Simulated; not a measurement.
(GaAs)1/(ZnSe)3 zinc blende (110) superlattice on GaAs (the substrate's cell is 0.1 % off cubic on its mesh, so the two in-plane strains differ), space group Pmm2.

```yaml
crystal:
  lattice:
    - [4.06417, 0.00000, 0.00000]
    - [0.00000, 5.74176, 0.00000]
    - [0.00000, 0.00000, 8.13998]
  atoms:
    - { symbol: Ga, position: [0.00000, 0.00752, 0.00000] }
    - { symbol: As, position: [0.50000, 0.24590, 0.00000] }
    - { symbol: Zn, position: [0.50000, 0.49123, 0.24376] }
    - { symbol: Se, position: [0.00000, 0.74989, 0.25094] }
    - { symbol: Zn, position: [0.00000, 0.00828, 0.50000] }
    - { symbol: Se, position: [0.50000, 0.25604, 0.50000] }
    - { symbol: Zn, position: [0.50000, 0.49123, 0.75624] }
    - { symbol: Se, position: [0.00000, 0.74989, 0.74906] }
```

All values below come from PBE (plane waves to 420 eV, PAW). Spin–orbit coupling is left out; PBE gaps are too small against experiment. Its k-point mesh 8×6×4, Fermi–Dirac width 0.01 eV.

### Question
List the levels next to the gap at Γ of this cell's own (folded) zone, from the top of the valence band (the table ends after a fixed count of bands, which can cut a degenerate set).

### Answer
| band | E − E_v (eV) |
|---|---|
| v4 | -0.968 |
| v3 | -0.132 |
| v2 | -0.058 |
| v1 | 0.000 |
| c1 | 0.758 |
| c2 | 2.488 |
| c3 | 2.832 |
| c4 | 3.457 |
